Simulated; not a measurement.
A structure of (NaI)1/(KCl)3 rock salt (110) superlattice on KCl off equilibrium:

```xyz
8
Lattice="4.5113 0.0000 0.0000 0.0000 6.3800 0.0000 0.0000 0.0000 9.1128" Properties=species:S:1:pos:R:3 pbc="T T T"
Na     0.0000     0.0000     0.0000
I      0.0000     3.1900     0.0000
K      2.2557     3.1900     2.3007
Cl     2.2557     0.0000     2.3007
K      0.0000     0.0000     4.5564
Cl     0.0000     3.1900     4.5564
K      2.2557     3.1900     6.8121
Cl     2.2557     0.0000     6.8121
```

Method: PBE (plane waves to 420 eV, PAW). Spin–orbit coupling is left out. Its k-point mesh 5×4×3, Fermi–Dirac width 0.01 eV.

Problem. What forces act on the atoms (eV/Å, in the order given), and what is the pressure?

Solution. 
| atom | Fx | Fy | Fz |
|---|---|---|---|
| Na1 | 0.000 | 0.000 | 0.000 |
| I2 | 0.000 | 0.000 | 0.000 |
| K3 | 0.000 | 0.000 | 0.668 |
| Cl4 | 0.000 | 0.000 | -0.287 |
| K5 | 0.000 | 0.000 | 0.000 |
| Cl6 | 0.000 | 0.000 | 0.000 |
| K7 | 0.000 | 0.000 | -0.668 |
| Cl8 | 0.000 | 0.000 | 0.287 |

Pressure: 0.72 GPa.
